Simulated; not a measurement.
Start from Ge in the diamond structure (space group Fd-3m, No. 227).

```
CELL_PARAMETERS angstrom
      0.00000     2.88111     2.88111
      2.88111     0.00000     2.88111
      2.88111     2.88111     0.00000
ATOMIC_POSITIONS crystal
  Ge 0.50000 0.50000 0.50000
  Ge 0.75000 0.75000 0.75000
```

Cartesian axes are those of the cell as printed.

Level of theory: PBE, no SOC, earlier PAW set.

Strains are applied to the cell and any free atomic positions relax; under biaxial strain the out-of-plane vector relaxes too.

One change was made to it. Results:

| quantity | base | after |
|---|---|---|
| energy relative to the base (free energy F) | 0 meV/atom | +0.5 meV/atom |
| pressure | 0.0 GPa | 0.7 GPa |

Problem. What was done to the base?
A) uniaxial strain ε_zz = +0.54 %
B) uniaxial strain ε_xx = +0.30 %
C) isotropic strain −0.37 %
D) biaxial strain −4.24 %, plane normal [110], relaxed out of plane
E) uniaxial strain ε_xx = +1.66 %

Solution. C, isotropic strain −0.37 %. For comparison, the pressure in the other runs: uniaxial strain ε_xx = +1.66 % gives -0.9 GPa; uniaxial strain ε_zz = +0.54 % gives -0.3 GPa; uniaxial strain ε_xx = +0.30 % gives -0.2 GPa; biaxial strain −4.24 %, plane normal [110], relaxed out of plane gives 4.4 GPa.

No phonon test of stability was made.
